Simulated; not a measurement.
The parent structure is Li$_{2}$Se in the anti-fluorite structure (space group Fm-3m, No. 225).

```yaml
crystal:
  lattice:
    - [0.00000, 3.00315, 3.00315]
    - [3.00315, 0.00000, 3.00315]
    - [3.00315, 3.00315, 0.00000]
  atoms:
    - { symbol: Li, position: [0.25000, 0.25000, 0.25000] }
    - { symbol: Li, position: [0.75000, 0.75000, 0.75000] }
    - { symbol: Se, position: [0.00000, 0.00000, 0.00000] }
```

Cartesian axes are those of the cell as printed.

The values are results of PBE (PAW, no spin-orbit coupling), not measurements.

Modification: uniaxial strain ε_zz = +1.00 %, all other strain components held at zero; the atoms relax in the strained cell.

Q: Predict the stress tensor and what it implies for the stiffness.

A: Stress of the strained cell less that of the base (GPa, compression positive):
```
  -0.17    0.00    0.00
   0.00   -0.17    0.00
   0.00    0.00   -0.66
```

Then −Δσ_ii/ε with ε = 0.0100 gives relaxed-ion elastic constants: C33 ≈ 66 GPa.

No phonon test of stability was made.
